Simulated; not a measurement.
KNbO3: response to strain

The parent structure is KNbO3 (space group P4mm, No. 99).

```yaml
crystal:
  lattice:
    - [3.97498, 0.00000, 0.00000]
    - [0.00000, 3.97498, 0.00000]
    - [0.00000, 0.00000, 4.11021]
  atoms:
    - { symbol: Nb, position: [0.50000, 0.50000, 0.45275] }
    - { symbol: K, position: [0.00000, 0.00000, 0.93551] }
    - { symbol: O, position: [0.50000, 0.50000, 0.90125] }
    - { symbol: O, position: [0.50000, 0.00000, 0.40825] }
    - { symbol: O, position: [0.00000, 0.50000, 0.40825] }
```

Cartesian axes are those of the cell as printed.

Strains are applied to the cell and any free atomic positions relax; under biaxial strain the out-of-plane vector relaxes too.

Calculations: r2SCAN, PAW, 500 eV (no spin-orbit coupling), earlier PAW set.

Notes on the quantities. energy relative to the base: free energy F.

```json
[
 {"change": "base", "energy relative to the base": "0 meV/atom", "band gap": "2.01 eV", "smallest direct gap": "2.91 eV"},
 {"change": "biaxial strain +0.52 %, plane normal [001], relaxed out of plane", "energy relative to the base": "+0.8 meV/atom", "band gap": "1.97 eV", "smallest direct gap": "2.86 eV"},
 {"change": "isotropic strain −2.40 %", "energy relative to the base": "+36 meV/atom", "band gap": "2.16 eV", "smallest direct gap": "3.05 eV"},
 {"change": "uniaxial strain ε_yy = +1.43 %", "energy relative to the base": "+3.0 meV/atom", "band gap": "1.96 eV", "smallest direct gap": "2.82 eV"}
]
```

Stability against distortions was not tested. This is not the structure that KNbO3 has at room temperature and ambient pressure.
